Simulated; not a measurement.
Consider the energy change from cell B to cell A (net 1 O taken out and 1 Si taken out, other atoms rearranged, in a slab cell with eight atoms a plane). Reaction: cell B → cell A + SiO (gas). The sign is products less reactants.

Cell A: a slab of composition Si63O built on Si (diamond, Fd-3m) (100), with 49 atoms on that crystal's sites, 64 atoms, rectangular cell of 15.47 × 7.74 Å (119.7 Å²), symmetry Pm within 0.02 Å, 9.7 Å thick under 16 Å of vacuum, in-plane vectors held at the crystal's; planes from bottom to top: Si3 | Si5 | Si8 × 5 | Si11O | Si4; foreign atoms: O bound to 2 Si at 1.71 Å; spin state with PBE: run without spin, k-point mesh 2×3×1.
```yaml
crystal:
  lattice:
    - [15.47147, 0.00000, 0.00000]
    - [0.00000, 7.73573, 0.00000]
    - [0.00000, 0.00000, 25.47176]
  atoms:
    - { symbol: Si, position: [0.99076, 0.15037, 0.34056] }
    - { symbol: Si, position: [0.11900, 0.01464, 0.36466] }
    - { symbol: Si, position: [0.12534, 0.25467, 0.42333] }
    - { symbol: Si, position: [0.00013, 0.24837, 0.47711] }
    - { symbol: Si, position: [0.99993, 0.99900, 0.53075] }
    - { symbol: Si, position: [0.12777, 0.99883, 0.58170] }
    - { symbol: Si, position: [0.14598, 0.26417, 0.62797] }
    - { symbol: Si, position: [0.01930, 0.32403, 0.68269] }
    - { symbol: Si, position: [0.99408, 0.43296, 0.30860] }
    - { symbol: Si, position: [0.11299, 0.49511, 0.36586] }
    - { symbol: Si, position: [0.12077, 0.75776, 0.41430] }
    - { symbol: Si, position: [0.99948, 0.75922, 0.47155] }
    - { symbol: Si, position: [0.00336, 0.50706, 0.52499] }
    - { symbol: Si, position: [0.13216, 0.51060, 0.57421] }
    - { symbol: Si, position: [0.13708, 0.74976, 0.63601] }
    - { symbol: Si, position: [0.01038, 0.61014, 0.65992] }
    - { symbol: Si, position: [0.25000, 0.12938, 0.33981] }
    - { symbol: Si, position: [0.38100, 0.01464, 0.36466] }
    - { symbol: Si, position: [0.37466, 0.25467, 0.42333] }
    - { symbol: Si, position: [0.25000, 0.25514, 0.47475] }
    - { symbol: Si, position: [0.25000, 0.99883, 0.52555] }
    - { symbol: Si, position: [0.37223, 0.99883, 0.58170] }
    - { symbol: Si, position: [0.35402, 0.26417, 0.62797] }
    - { symbol: Si, position: [0.25000, 0.42150, 0.33714] }
    - { symbol: Si, position: [0.38701, 0.49511, 0.36586] }
    - { symbol: Si, position: [0.37923, 0.75776, 0.41430] }
    - { symbol: Si, position: [0.25000, 0.76624, 0.46374] }
    - { symbol: Si, position: [0.25000, 0.52269, 0.51789] }
    - { symbol: Si, position: [0.36784, 0.51060, 0.57421] }
    - { symbol: Si, position: [0.36292, 0.74976, 0.63601] }
    - { symbol: Si, position: [0.25000, 0.63544, 0.68697] }
    - { symbol: Si, position: [0.50924, 0.15037, 0.34056] }
    - { symbol: Si, position: [0.63476, 0.01453, 0.36516] }
    - { symbol: Si, position: [0.62575, 0.24823, 0.42689] }
    - { symbol: Si, position: [0.49987, 0.24837, 0.47711] }
    - { symbol: Si, position: [0.50007, 0.99900, 0.53075] }
    - { symbol: Si, position: [0.62286, 0.99826, 0.58704] }
    - { symbol: Si, position: [0.61563, 0.26154, 0.63641] }
    - { symbol: Si, position: [0.48070, 0.32403, 0.68269] }
    - { symbol: Si, position: [0.50592, 0.43296, 0.30860] }
    - { symbol: Si, position: [0.61980, 0.49089, 0.36935] }
    - { symbol: Si, position: [0.62594, 0.75677, 0.41715] }
    - { symbol: Si, position: [0.50052, 0.75922, 0.47155] }
    - { symbol: Si, position: [0.49664, 0.50706, 0.52499] }
    - { symbol: Si, position: [0.62320, 0.49659, 0.57676] }
    - { symbol: Si, position: [0.62072, 0.73664, 0.63621] }
    - { symbol: Si, position: [0.48962, 0.61014, 0.65992] }
    - { symbol: Si, position: [0.75000, 0.08745, 0.30767] }
    - { symbol: Si, position: [0.86524, 0.01453, 0.36516] }
    - { symbol: Si, position: [0.87425, 0.24823, 0.42689] }
    - { symbol: Si, position: [0.75000, 0.24046, 0.47904] }
    - { symbol: Si, position: [0.75000, 0.99288, 0.53346] }
    - { symbol: Si, position: [0.87714, 0.99826, 0.58704] }
    - { symbol: Si, position: [0.88437, 0.26154, 0.63641] }
    - { symbol: Si, position: [0.75000, 0.32187, 0.68111] }
    - { symbol: Si, position: [0.75000, 0.36992, 0.34350] }
    - { symbol: Si, position: [0.88020, 0.49089, 0.36935] }
    - { symbol: Si, position: [0.87406, 0.75677, 0.41715] }
    - { symbol: Si, position: [0.75000, 0.75258, 0.47268] }
    - { symbol: Si, position: [0.75000, 0.50016, 0.52551] }
    - { symbol: Si, position: [0.87680, 0.49659, 0.57676] }
    - { symbol: Si, position: [0.87928, 0.73664, 0.63621] }
    - { symbol: Si, position: [0.75000, 0.60758, 0.66173] }
    - { symbol: O, position: [0.25000, 0.26219, 0.65079] }
```

Cell B: a slab of composition Si64O2 built on Si (diamond, Fd-3m) (100), with 49 atoms on that crystal's sites, 66 atoms, rectangular cell of 15.47 × 7.74 Å (119.7 Å²), symmetry Pm within 0.02 Å, 10.0 Å thick under 16 Å of vacuum, in-plane vectors held at the crystal's; planes from bottom to top: Si4 × 2 | Si8 × 6 | Si3 | Si5O2; foreign atoms: two times O bound to 2 Si at 1.61–1.70 Å; spin state with PBE: run without spin, k-point mesh 2×3×1.
```yaml
crystal:
  lattice:
    - [15.47147, 0.00000, 0.00000]
    - [0.00000, 7.73573, 0.00000]
    - [0.00000, 0.00000, 26.15200]
  atoms:
    - { symbol: Si, position: [0.00278, 0.09272, 0.30011] }
    - { symbol: Si, position: [0.11862, 0.01885, 0.35639] }
    - { symbol: Si, position: [0.12616, 0.24677, 0.41770] }
    - { symbol: Si, position: [0.00018, 0.24252, 0.46732] }
    - { symbol: Si, position: [0.99983, 0.99034, 0.51815] }
    - { symbol: Si, position: [0.12127, 0.99514, 0.57465] }
    - { symbol: Si, position: [0.09948, 0.26494, 0.61984] }
    - { symbol: Si, position: [0.97955, 0.31559, 0.67107] }
    - { symbol: Si, position: [0.00168, 0.37572, 0.33125] }
    - { symbol: Si, position: [0.13357, 0.48841, 0.36092] }
    - { symbol: Si, position: [0.12658, 0.75920, 0.40562] }
    - { symbol: Si, position: [0.00023, 0.75625, 0.45736] }
    - { symbol: Si, position: [0.00143, 0.50831, 0.51000] }
    - { symbol: Si, position: [0.12422, 0.50331, 0.56328] }
    - { symbol: Si, position: [0.12904, 0.73468, 0.62403] }
    - { symbol: Si, position: [0.99781, 0.60297, 0.64676] }
    - { symbol: Si, position: [0.25000, 0.13861, 0.33025] }
    - { symbol: Si, position: [0.38138, 0.01885, 0.35639] }
    - { symbol: Si, position: [0.37384, 0.24677, 0.41770] }
    - { symbol: Si, position: [0.25000, 0.24819, 0.46995] }
    - { symbol: Si, position: [0.25000, 0.99983, 0.52305] }
    - { symbol: Si, position: [0.37873, 0.99514, 0.57465] }
    - { symbol: Si, position: [0.40052, 0.26494, 0.61984] }
    - { symbol: Si, position: [0.25000, 0.42926, 0.67098] }
    - { symbol: Si, position: [0.25000, 0.42699, 0.30365] }
    - { symbol: Si, position: [0.36643, 0.48841, 0.36092] }
    - { symbol: Si, position: [0.37342, 0.75920, 0.40562] }
    - { symbol: Si, position: [0.25000, 0.76630, 0.46106] }
    - { symbol: Si, position: [0.25000, 0.51325, 0.51262] }
    - { symbol: Si, position: [0.37578, 0.50331, 0.56328] }
    - { symbol: Si, position: [0.37096, 0.73468, 0.62403] }
    - { symbol: Si, position: [0.25000, 0.72144, 0.68267] }
    - { symbol: Si, position: [0.49722, 0.09272, 0.30011] }
    - { symbol: Si, position: [0.61611, 0.01974, 0.35402] }
    - { symbol: Si, position: [0.62367, 0.24763, 0.41499] }
    - { symbol: Si, position: [0.49982, 0.24252, 0.46732] }
    - { symbol: Si, position: [0.50017, 0.99034, 0.51815] }
    - { symbol: Si, position: [0.62732, 0.00075, 0.56900] }
    - { symbol: Si, position: [0.63346, 0.26950, 0.61375] }
    - { symbol: Si, position: [0.52045, 0.31559, 0.67107] }
    - { symbol: Si, position: [0.49832, 0.37572, 0.33125] }
    - { symbol: Si, position: [0.63131, 0.48947, 0.35769] }
    - { symbol: Si, position: [0.62343, 0.75917, 0.40235] }
    - { symbol: Si, position: [0.49977, 0.75625, 0.45736] }
    - { symbol: Si, position: [0.49857, 0.50831, 0.51000] }
    - { symbol: Si, position: [0.62676, 0.50532, 0.55741] }
    - { symbol: Si, position: [0.62652, 0.74172, 0.61813] }
    - { symbol: Si, position: [0.50219, 0.60297, 0.64676] }
    - { symbol: Si, position: [0.75000, 0.13586, 0.32926] }
    - { symbol: Si, position: [0.88389, 0.01974, 0.35402] }
    - { symbol: Si, position: [0.87633, 0.24763, 0.41499] }
    - { symbol: Si, position: [0.75000, 0.25102, 0.46459] }
    - { symbol: Si, position: [0.75000, 0.99742, 0.51485] }
    - { symbol: Si, position: [0.87268, 0.00075, 0.56900] }
    - { symbol: Si, position: [0.86654, 0.26950, 0.61375] }
    - { symbol: Si, position: [0.75000, 0.30702, 0.67070] }
    - { symbol: Si, position: [0.75000, 0.42389, 0.30250] }
    - { symbol: Si, position: [0.86869, 0.48947, 0.35769] }
    - { symbol: Si, position: [0.87657, 0.75917, 0.40235] }
    - { symbol: Si, position: [0.75000, 0.76764, 0.45373] }
    - { symbol: Si, position: [0.75000, 0.51877, 0.50563] }
    - { symbol: Si, position: [0.87324, 0.50532, 0.55741] }
    - { symbol: Si, position: [0.87348, 0.74172, 0.61813] }
    - { symbol: Si, position: [0.75000, 0.59264, 0.64430] }
    - { symbol: O, position: [0.16894, 0.29851, 0.66916] }
    - { symbol: O, position: [0.33106, 0.29851, 0.66916] }
```

Reference: an isolated SiO molecule (singlet) in a box of 11 × 11 × 14 Å.

Computed with an electronic-structure code (plane waves, PAW), the program's default PAW set, cutoff 420 eV, 500 eV for r2SCAN. The structures are at rest with PBE, within the held lattices; other levels are single points on them. HSE06 runs on coarser k-point meshes, mended by the PBE difference between the two meshes. Neutral cells; Fermi-Dirac smearing of at most 0.05 eV in the solids, energies taken to zero width. The lattices are those relaxed with PBE or held as stated, so at other levels the solids can be strained, which adds to the spread. Larger cells are relaxed from a start prepared with the learned potential CHGNet, on a coarser mesh till forces fall under 0.03 eV/Å, which some starts already meet. A dispersion term (D3(BJ), or D4 for r2SCAN) was computed beside these levels and is taken off wherever the name lacks it. Nuclei at rest; no vibrational terms. The structures are the rest points that the relaxations reached, not proven lowest. The bottom faces differ too: in cell B all four surface dimers there buckle, in alternating directions, while in cell A one of the four lies nearly flat, so the value also holds a change of that face and isn't the cost of losing SiO alone. No correction for cell size. Cell B has symmetry Pm within 0.02 Å and got no random move, so less symmetric positions, which may lie lower, weren't tried.

### Question
What value does HSE06 give?

### Answer
3.84 eV, for cell B → cell A + SiO (gas).

### Question
How does the value move with the functional?

### Answer
| Level | value (eV) | less HSE06 |
|---|---|---|
| PBE | 3.22 | -0.62 |
| r2SCAN | 3.74 | -0.10 |

The levels shown span 0.62 eV, from PBE (3.22) to HSE06 (3.84).

The program is a first-principles code.
